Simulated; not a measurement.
A periodic model of amorphous Zr20O42Sn:

```yaml
crystal:
  lattice:
    - [9.23812, 0.18309, 0.11064]
    - [0.18309, 9.26040, 0.19454]
    - [0.11064, 0.19454, 9.26326]
  atoms:
    - { symbol: Zr, position: [0.23746, 0.50807, 0.70345] }
    - { symbol: Zr, position: [0.73419, 0.23476, 0.10339] }
    - { symbol: Zr, position: [0.82708, 0.07529, 0.78150] }
    - { symbol: Zr, position: [0.23832, 0.19997, 0.55925] }
    - { symbol: Zr, position: [0.77942, 0.56996, 0.19306] }
    - { symbol: Zr, position: [0.57907, 0.89624, 0.21616] }
    - { symbol: Zr, position: [0.24688, 0.01532, 0.17396] }
    - { symbol: Zr, position: [0.88046, 0.37507, 0.55873] }
    - { symbol: Zr, position: [0.46216, 0.10491, 0.88408] }
    - { symbol: Zr, position: [0.99298, 0.01912, 0.42751] }
    - { symbol: Zr, position: [0.92913, 0.71792, 0.69408] }
    - { symbol: Zr, position: [0.61246, 0.12459, 0.48939] }
    - { symbol: Zr, position: [0.34547, 0.66229, 0.04602] }
    - { symbol: Zr, position: [0.96411, 0.81540, 0.06931] }
    - { symbol: Zr, position: [0.19999, 0.92396, 0.79419] }
    - { symbol: Zr, position: [0.10906, 0.44017, 0.28549] }
    - { symbol: Zr, position: [0.59681, 0.71827, 0.54910] }
    - { symbol: Zr, position: [0.46814, 0.45073, 0.38354] }
    - { symbol: Zr, position: [0.59647, 0.40660, 0.75159] }
    - { symbol: Zr, position: [0.08261, 0.29847, 0.95912] }
    - { symbol: O, position: [0.17680, 0.72950, 0.71322] }
    - { symbol: O, position: [0.42521, 0.86952, 0.88586] }
    - { symbol: O, position: [0.64890, 0.35538, 0.52112] }
    - { symbol: O, position: [0.78782, 0.80111, 0.20787] }
    - { symbol: O, position: [0.56770, 0.69905, 0.09751] }
    - { symbol: O, position: [0.20988, 0.49873, 0.92696] }
    - { symbol: O, position: [0.58663, 0.27856, 0.94615] }
    - { symbol: O, position: [0.71545, 0.84190, 0.70034] }
    - { symbol: O, position: [0.82958, 0.12744, 0.54777] }
    - { symbol: O, position: [0.50510, 0.58716, 0.86037] }
    - { symbol: O, position: [0.39963, 0.32423, 0.72607] }
    - { symbol: O, position: [0.36384, 0.82880, 0.21963] }
    - { symbol: O, position: [0.24532, 0.43054, 0.47189] }
    - { symbol: O, position: [0.22952, 0.10716, 0.94784] }
    - { symbol: O, position: [0.12753, 0.30390, 0.73687] }
    - { symbol: O, position: [0.61782, 0.63054, 0.36226] }
    - { symbol: O, position: [0.07373, 0.04714, 0.64421] }
    - { symbol: O, position: [0.96615, 0.88853, 0.84444] }
    - { symbol: O, position: [0.43792, 0.57965, 0.57940] }
    - { symbol: O, position: [0.55799, 0.91551, 0.44021] }
    - { symbol: O, position: [0.89399, 0.49934, 0.36931] }
    - { symbol: O, position: [0.68160, 0.98134, 0.96150] }
    - { symbol: O, position: [0.16694, 0.27284, 0.16111] }
    - { symbol: O, position: [0.46112, 0.07299, 0.12029] }
    - { symbol: O, position: [0.93826, 0.82524, 0.50743] }
    - { symbol: O, position: [0.02406, 0.97435, 0.20884] }
    - { symbol: O, position: [0.74507, 0.57491, 0.64894] }
    - { symbol: O, position: [0.89522, 0.38447, 0.09525] }
    - { symbol: O, position: [0.01987, 0.52896, 0.63748] }
    - { symbol: O, position: [0.63075, 0.40051, 0.21338] }
    - { symbol: O, position: [0.91457, 0.14881, 0.96568] }
    - { symbol: O, position: [0.34998, 0.04813, 0.68439] }
    - { symbol: O, position: [0.03874, 0.26481, 0.43407] }
    - { symbol: O, position: [0.21379, 0.04458, 0.39249] }
    - { symbol: O, position: [0.32604, 0.52564, 0.21913] }
    - { symbol: O, position: [0.80987, 0.31093, 0.76238] }
    - { symbol: O, position: [0.82757, 0.66688, 0.94985] }
    - { symbol: O, position: [0.71615, 0.09703, 0.28004] }
    - { symbol: O, position: [0.61390, 0.11766, 0.71392] }
    - { symbol: O, position: [0.18576, 0.82535, 0.01367] }
    - { symbol: O, position: [0.43195, 0.23043, 0.41868] }
    - { symbol: O, position: [0.02715, 0.62481, 0.16356] }
    - { symbol: Sn, position: [0.63258, 0.76851, 0.89546] }
```

Methods: PBE, scalar-relativistic without spin-orbit coupling; r2SCAN, scalar-relativistic without spin-orbit coupling; HSE06, scalar-relativistic without spin-orbit coupling. Neutral PBE cell, which sets geometry, pressure and energy: sampling: a 2×2×2 Γ-centred mesh; Fermi-Dirac width 0.02 eV; no spin polarisation. Exact exchange is cut at the faces of this 9 Å cell, which leaves hybrid gaps a finite-size error.

Preparation: random packing, a CHGNet melt and quench, and a DFT relaxation. O atoms were pushed apart during the dynamics, to hinder bonds among them. The hot cell started wider than the set density and was brought back towards it in steps. It is the lowest in DFT energy of 2 quenches. It is a model cell: composition and starting density were chosen by hand, and all elements were melted together. No dispersion term was used. The quench was far faster than any real one, so the model tends to hold more defects than a real film. One small periodic cell is one sample of the glass; other quenches scatter about these values. Volume and shape were free in the relaxation.

Give the pressure, the energy against reference phases and the spacing of the highest filled and lowest empty levels.


```yaml
Pressure on a 2×2×2 Γ-centred mesh: -0.02 GPa
Largest force and stress component on that mesh (the relaxation ran on the zone centre alone): 0.13 eV/Å and 0.2 GPa
Energy relative to monoclinic ZrO2 + rutile SnO2 (lowest mix at this level among the phases computed, not always the ambient ones): 0.159 eV/atom
Level gap on a 2×2×2 Γ-centred mesh (PBE): 3.63 eV
Level gap at the zone centre (PBE): 3.68 eV
Level gap at the zone centre (r2SCAN): 4.16 eV
Level gap at the zone centre (HSE06): 5.24 eV
Distance between the nearest levels spread over more than a fifth of the atoms or a third of the atoms of their main element (six at least) (PBE, zone centre): 3.72 eV
```

At PBE and the zone centre, how localised are the states just below and above the Fermi level (participation number: the atoms over which a state spreads)?

The highest filled state is spread over 6.6 atoms' worth, largest on O35, with weights by element (charge in smoothed Voronoi cells) O 0.93, Zr 0.07, Sn 0.00. The lowest empty state is spread over 20.4 atoms' worth, largest on Zr3, with weights by element (charge in smoothed Voronoi cells) Zr 0.53, O 0.40, Sn 0.07.

At PBE the levels at the filled edge of the gap are localised (band-tail or defect states).

Cut-offs for bonds: Zr-Zr 3.41 Å, Zr-O 2.84 Å, Zr-Sn 3.23 Å, O-O 1.58 Å, O-Sn 2.46 Å, Sn-Sn 3.06 Å. Two cations that share two anions don't count as bonded, nor two that share one unless they lie closer than Zr-Zr 3.32 Å, Zr-Sn 3.15 Å, Sn-Sn 2.97 Å.

Added carriers, by the program with PBE, scalar-relativistic without spin-orbit coupling on the zone centre alone. Charged cells keep the cell fixed and stand in a uniform background, with no image correction, at a width of 0.01 eV; where the count is odd the moment is locked at 1 μB, unless the neutral cell bore moments. Each starts from the undistorted neutral geometry alone. PBE's self-interaction favours spread-out carriers, so it can miss traps that a hybrid finds.

What happens at PBE when the cell takes an extra electron and the atoms relax?

Relaxation lowers the charged cell by 0.73 eV. The largest moves are O30 0.44 Å, O28 0.40 Å, O45 0.34 Å, O26 0.20 Å. The level that holds the added charge spreads over 8.1 atoms' worth, most on Sn63 (weight 0.27): a partly localised carrier. Bonds broken: Zr11-O57. Bonds formed: Zr1-O30. Made neutral again at that geometry, the cell lies +1.24 eV from the neutral start.

What happens at PBE when the cell takes a hole and the atoms relax?

Relaxation lowers the charged cell by 0.24 eV. The largest moves are O49 0.22 Å, Zr1 0.12 Å, Zr4 0.12 Å, Zr8 0.12 Å. The level that was emptied spreads over 3.4 atoms' worth, most on O35 (weight 0.46): a localised (trapped) carrier, which neighbours of that atom can share. No bond crosses its cut-off with a change of over 0.15 Å (metal-metal contacts aside). Made neutral again at that geometry, the cell lies +0.81 eV from the neutral start.
